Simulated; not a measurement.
Start from AgI in the rock salt structure (space group Fm-3m, No. 225; a = 6.158 Å; a model cell, its experimental status unchecked). Axes: x, y, z lie along the cube axes.

Method: PBE (PAW; 420 eV plane waves; without spin-orbit coupling).

Modification: tensor shear ε_xy = −2.03 % (engineering shear γ = -0.0406), atoms relaxed at fixed cell.

Q: Predict the stress tensor and what it implies for the stiffness.

A: Stress of the strained cell less that of the base (GPa, compression positive):
```
   0.02    0.40    0.00
   0.40    0.02    0.00
   0.00    0.00   -0.02
```

Then −Δσ/γ with γ = 2ε = -0.0406 gives secant stiffness values (nonlinear terms included at this strain): C66 ≈ 10.0 GPa.

Whether these cells are dynamically stable was not tested. This is not the structure that AgI has at room temperature and ambient pressure.
